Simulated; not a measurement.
# ZnS, thickness series

The parent structure is ZnS in the wurtzite structure (space group P6_3mc, No. 186; a = 3.8451 Å, c = 6.3057 Å). Axes: x lies along a and z along c of the hexagonal cell.

Free-standing slabs (4 atom(s) a layer) normal to the y axis with 15 Å of vacuum; in-plane cell held at bulk.

Method: plane-wave PAW DFT at the PBE level (unnamed code 420 eV), scalar-relativistic without spin-orbit coupling, earlier PAW set.

Notes on the quantities. excess energy per area of both faces: slab less bulk energy over the cell's area: twice a surface energy.

```json
[
 {"case": "base", "change of the spacing d12 from its bulk value of 1.110 Å": "–", "excess energy per area of both faces": "–", "band gap": "2.07 eV"},
 {"case": "1 layer", "change of the spacing d12 from its bulk value of 1.110 Å": "–", "excess energy per area of both faces": "–", "band gap": "2.72 eV"},
 {"case": "2 layers", "change of the spacing d12 from its bulk value of 1.110 Å": "-22.6 %", "excess energy per area of both faces": "0.72 J/m²", "band gap": "2.35 eV"},
 {"case": "3 layers", "change of the spacing d12 from its bulk value of 1.110 Å": "-21.4 %", "excess energy per area of both faces": "0.75 J/m²", "band gap": "2.23 eV"},
 {"case": "4 layers", "change of the spacing d12 from its bulk value of 1.110 Å": "-21.2 %", "excess energy per area of both faces": "0.76 J/m²", "band gap": "2.18 eV"}
]
```

Slab and bulk use different k-meshes, which limits the precision of the excess energy. No phonon test of stability was made.
